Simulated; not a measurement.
## Step by step: energy of configuration A over configuration B

This concerns the energy of configuration A over configuration B. The value is E(A) − E(B).

A: a slab of Ru (hcp, P6₃/mmc) cut along (0001), 48 atoms, hexagonal cell of 8.17 Å (57.7 Å²), symmetry Cm within 0.02 Å, 11.5 Å thick under 16 Å of vacuum, in-plane vectors held at the crystal's; planes from bottom to top: Ru9 × 5 | C | KO, its two faces unlike (dipole correction applied); added, foreign or displaced atoms, above the top plane: K bound to 3 Ru at 3.22–3.60 Å; CO bound through C to 3 Ru at 2.10–2.12 Å; spin state with PBE: run without spin.

B: a slab of Ru (hcp, P6₃/mmc) cut along (0001), 48 atoms, hexagonal cell of 8.17 Å (57.7 Å²), symmetry Cm within 0.02 Å, 11.7 Å thick under 16 Å of vacuum, in-plane vectors held at the crystal's; planes from bottom to top: Ru9 × 5 | C | KO, its two faces unlike (dipole correction applied); added, foreign or displaced atoms, above the top plane: K bound to 3 Ru at 3.39–3.48 Å; CO bound through C to 1 Ru at 1.85 Å; spin state with PBE: run without spin.

Setting: static, neutral cells (PAW) whose structures rest at the PBE level. The program runs with its PAW set soft_1. Other levels take these structures. The lattices are those relaxed with PBE, so at other levels the solids can be strained. Larger cells are relaxed from a start prepared with the learned potential CHGNet, on a coarser mesh till forces fall under 0.03 eV/Å, which some starts already meet. A dispersion term (D3(BJ), or D4 for r2SCAN) was computed beside these levels and is taken off wherever the name lacks it. Space groups of crystals are read within 0.01 Å. The d electrons get no Hubbard U. Cell A has symmetry Cm within 0.02 Å and got no random move, so less symmetric positions, which may lie lower, weren't tried. Cell B has symmetry Cm within 0.02 Å and got no random move, so less symmetric positions, which may lie lower, weren't tried.

Total energies of the cells in eV, at zero smearing width. They compare only within one column; the weights balance every element.

| cell | atoms | weight | r2SCAN |
|---|---|---|---|
| A: Ru(0001) slab with CO + K | 48 | +1 | -267427.13434 |
| B: Ru(0001) slab with CO + K | 48 | −1 | -267427.16001 |

r2SCAN: (-267427.13434) − (-267427.16001) = 0.026 eV.
